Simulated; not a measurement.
A structure of tetragonal ZrO2 (0 0 1) on alpha cristobalite (0 0 1) (film strained to the substrate, started from cuts of the bulks and a machine-learned relaxation) off equilibrium:

```xyz
54
Lattice="5.0831 0.0000 -0.0474 0.0000 5.0831 0.0549 2.2559 0.3303 29.7144" Properties=species:S:1:pos:R:3 pbc="T T T"
Si     1.0062     1.3220     4.5896
Si     3.6361     4.3314     0.8150
Si     3.5228     1.7577     2.7558
Si     1.3388     3.8443     6.4278
O      1.4580     2.3819     5.7305
O      2.0997     1.2783     3.3885
O      3.3599     3.2291     2.0874
O      4.6466     1.7777     3.9419
O      0.8834     4.9228     5.2973
O      3.9831     0.6900     1.6029
Si     1.1097     1.0467    11.8410
Si     3.9052     4.1918     8.2259
Si     3.6535     1.6326    10.0248
Si     1.1914     3.6887    13.8720
O      1.5236     1.9584    13.1848
O      2.2163     1.2381    10.6689
O      3.5273     3.1274     9.4028
O      4.7685     1.5863    11.2154
O      5.3415     3.7845     7.5927
O      1.0613     4.5734    12.3681
O      2.7898     4.2365     7.0452
O      4.0273     0.5839     8.8467
Zr     4.3370     3.7395    15.4956
Zr     1.7162     1.1985    15.3604
Zr     4.4128     1.0852    18.0363
Zr     1.8754     3.6414    18.0377
O      3.1065     4.9330    16.9797
O      5.5847     2.4684    16.9376
O      5.6108     5.0491    16.5404
O      3.0455     2.3690    16.4264
Zr     4.4351     3.5982    20.7015
Zr     1.8895     1.0561    20.6973
Zr     4.4793     1.0032    23.3364
Zr     1.9365     3.5512    23.3870
O      3.1740     4.9065    19.6647
O      5.6742     2.3115    19.6155
O      3.1993     4.8284    22.3199
O      5.7369     2.2942    22.2749
O      5.6998     4.8671    19.1478
O      3.1307     2.3737    19.1248
O      5.7342     4.8397    21.7837
O      3.1903     2.2954    21.7733
Zr     4.4637     3.4924    26.0108
Zr     7.0256     0.9537    25.9817
Zr     4.5645     0.8343    28.6057
Zr     7.0846     3.4416    28.5791
O      3.2305     4.8017    24.9567
O      5.7679     2.2597    24.9262
O      3.2497     4.7176    27.6150
O      5.8285     2.1369    27.6156
O      5.7667     4.8119    24.4360
O      3.2162     2.2637    24.4324
O      5.7914     4.7017    27.1055
O      3.2781     2.1740    27.1188
```

The numbers are results of PBE (plane waves to 420 eV, PAW), not measurements. Scalar-relativistic, without spin–orbit coupling; the runs are not spin-polarised. Its k-point mesh 5×5×1, Fermi–Dirac width 0.05 eV.

Question: What forces act on the atoms (eV/Å, in the order given), and what is the pressure?

Answer: 
```json
[
 {"atom": "Si1", "Fx": "-0.117", "Fy": "0.121", "Fz": "-0.186"},
 {"atom": "Si2", "Fx": "0.408", "Fy": "-0.555", "Fz": "2.493"},
 {"atom": "Si3", "Fx": "0.053", "Fy": "0.010", "Fz": "0.254"},
 {"atom": "Si4", "Fx": "-0.028", "Fy": "-0.009", "Fz": "-0.096"},
 {"atom": "O5", "Fx": "0.045", "Fy": "0.061", "Fz": "0.182"},
 {"atom": "O6", "Fx": "0.097", "Fy": "0.055", "Fz": "-0.115"},
 {"atom": "O7", "Fx": "-0.034", "Fy": "0.420", "Fz": "-0.227"},
 {"atom": "O8", "Fx": "-0.073", "Fy": "-0.015", "Fz": "-0.103"},
 {"atom": "O9", "Fx": "0.027", "Fy": "-0.011", "Fz": "0.123"},
 {"atom": "O10", "Fx": "-0.187", "Fy": "-0.163", "Fz": "-0.434"},
 {"atom": "Si11", "Fx": "0.213", "Fy": "-0.022", "Fz": "-0.136"},
 {"atom": "Si12", "Fx": "0.002", "Fy": "-0.021", "Fz": "0.207"},
 {"atom": "Si13", "Fx": "-0.151", "Fy": "-0.105", "Fz": "0.210"},
 {"atom": "Si14", "Fx": "0.522", "Fy": "0.330", "Fz": "-2.285"},
 {"atom": "O15", "Fx": "0.247", "Fy": "0.426", "Fz": "0.598"},
 {"atom": "O16", "Fx": "-0.041", "Fy": "0.026", "Fz": "0.037"},
 {"atom": "O17", "Fx": "0.065", "Fy": "0.022", "Fz": "-0.117"},
 {"atom": "O18", "Fx": "0.099", "Fy": "-0.037", "Fz": "0.125"},
 {"atom": "O19", "Fx": "0.009", "Fy": "-0.003", "Fz": "-0.050"},
 {"atom": "O20", "Fx": "0.296", "Fy": "-0.613", "Fz": "0.465"},
 {"atom": "O21", "Fx": "0.001", "Fy": "-0.007", "Fz": "0.045"},
 {"atom": "O22", "Fx": "0.056", "Fy": "-0.045", "Fz": "-0.160"},
 {"atom": "Zr23", "Fx": "-0.485", "Fy": "-0.051", "Fz": "2.346"},
 {"atom": "Zr24", "Fx": "-0.121", "Fy": "0.240", "Fz": "0.134"},
 {"atom": "Zr25", "Fx": "-0.075", "Fy": "0.021", "Fz": "0.216"},
 {"atom": "Zr26", "Fx": "-0.006", "Fy": "-0.021", "Fz": "0.250"},
 {"atom": "O27", "Fx": "-0.201", "Fy": "0.073", "Fz": "0.167"},
 {"atom": "O28", "Fx": "-0.073", "Fy": "0.138", "Fz": "0.057"},
 {"atom": "O29", "Fx": "-0.217", "Fy": "-0.167", "Fz": "-0.542"},
 {"atom": "O30", "Fx": "-0.084", "Fy": "-0.277", "Fz": "-0.226"},
 {"atom": "Zr31", "Fx": "0.000", "Fy": "-0.002", "Fz": "0.073"},
 {"atom": "Zr32", "Fx": "-0.001", "Fy": "0.005", "Fz": "0.118"},
 {"atom": "Zr33", "Fx": "0.018", "Fy": "0.003", "Fz": "-0.225"},
 {"atom": "Zr34", "Fx": "-0.013", "Fy": "-0.007", "Fz": "-0.212"},
 {"atom": "O35", "Fx": "0.036", "Fy": "0.035", "Fz": "-0.009"},
 {"atom": "O36", "Fx": "-0.031", "Fy": "-0.053", "Fz": "0.025"},
 {"atom": "O37", "Fx": "0.007", "Fy": "-0.012", "Fz": "0.206"},
 {"atom": "O38", "Fx": "0.000", "Fy": "-0.010", "Fz": "0.210"},
 {"atom": "O39", "Fx": "-0.056", "Fy": "0.051", "Fz": "-0.385"},
 {"atom": "O40", "Fx": "-0.034", "Fy": "0.039", "Fz": "-0.457"},
 {"atom": "O41", "Fx": "-0.021", "Fy": "0.022", "Fz": "-0.152"},
 {"atom": "O42", "Fx": "-0.015", "Fy": "0.010", "Fz": "-0.168"},
 {"atom": "Zr43", "Fx": "-0.017", "Fy": "-0.141", "Fz": "-0.172"},
 {"atom": "Zr44", "Fx": "0.070", "Fy": "0.147", "Fz": "-0.189"},
 {"atom": "Zr45", "Fx": "-0.681", "Fy": "0.169", "Fz": "-1.674"},
 {"atom": "Zr46", "Fx": "0.432", "Fy": "-0.037", "Fz": "-1.680"},
 {"atom": "O47", "Fx": "-0.023", "Fy": "-0.058", "Fz": "0.489"},
 {"atom": "O48", "Fx": "-0.009", "Fy": "-0.062", "Fz": "0.483"},
 {"atom": "O49", "Fx": "0.210", "Fy": "0.125", "Fz": "0.246"},
 {"atom": "O50", "Fx": "-0.036", "Fy": "-0.148", "Fz": "0.315"},
 {"atom": "O51", "Fx": "0.000", "Fy": "0.019", "Fz": "-0.003"},
 {"atom": "O52", "Fx": "0.018", "Fy": "0.026", "Fz": "0.048"},
 {"atom": "O53", "Fx": "-0.039", "Fy": "0.039", "Fz": "0.111"},
 {"atom": "O54", "Fx": "-0.063", "Fy": "0.019", "Fz": "-0.227"}
]
```

Pressure: -0.67 GPa.
